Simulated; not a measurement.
Results of r²SCAN (PAW) for antifluorite K₂S.

Settings: plane-wave cutoff 560 eV, 8×8×8 k mesh, Fermi–Dirac smearing 0.01 eV, scalar-relativistic PAW data made under PBE.

Cell (measured lattice):

K2S has the cubic space group Fm-3m (No. 225), the anti-fluorite structure, Pearson symbol cF12. Lattice parameters: a = 7.391 Å, b = 7.391 Å, c = 7.391 Å, α = 90.00°, β = 90.00°, γ = 90.00°. K on 8c is coordinated by 4 S at 3.200 Å (tetrahedral). S on 4a has 8 K at 3.200 Å (cubic). (Neighbours: up to the widest gap in distance over summed covalent radii, below 1.35, at either atom; cation-cation and far metal-metal contacts left out.)
(The calculation used a cell of 3 atoms; values per cell refer to that cell.)

Estimate the band gap and smallest direct gap on the k points sampled that the calculation returns.


- band gap = 2.77 eV (indirect)
- smallest direct gap on the k points sampled = 2.97 eV

Note: cell and atoms aren't relaxed at this level.

It cost around 14 core-seconds (rough) of CPU time.

The program is an electronic-structure code.
